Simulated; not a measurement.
Starting structure for a constructed model of the (111) surface of fcc Au, a layer of Ge in place of the third plane (bottom of the slab: a bare face, its two planes held).

```
CELL_PARAMETERS angstrom
      2.93959     0.00000     0.00000
     -1.46980     2.54576     0.00000
      0.00000     0.00000    28.00000
ATOMIC_POSITIONS crystal
  Au 0.33333 0.66667 0.28913
  Au 0.66667 0.33333 0.37485
  Au 0.00000 0.00000 0.46057
  Ge 0.33333 0.66667 0.54286
  Au 0.66667 0.33333 0.62515
  Au 0.00000 0.00000 0.71087
```

Computed with PBE (plane waves to 420 eV, PAW).

Slab: 6 atoms, 11.8 Å thick at the start; k 15x15x1, smearing 0.1 eV, dipole-corrected; 2 atoms held, the rest relaxed; held to the start's symmetry, so lower structures may exist; no spin, no spin-orbit, no U. Held atoms (counted from 1): 1, 2.

Q: Which atoms move most when this structure relaxes, how far, and what energy is gained?

A: the energy falls by 0.020 eV. In PBE it lies 0.09 eV a 1x1 cell over the lowest computed structure of the same composition (a layer of Ge in place of the second plane). Moves over a fifth of the largest (Å, atoms counted from 1):

```
atom    Δx    Δy    Δz
----  ----  ----  ----
Au6   0.00  0.00  0.29
Au5   0.00  0.00  0.22
Ge4   0.00  0.00  0.16
```

Path of the relaxation:

```tsv
step	E − E_final (eV)	largest force component (eV/Å)
1	0.020	0.175
2	0.004	0.100
3	0.000	0.019
4	0.000	0.018
```
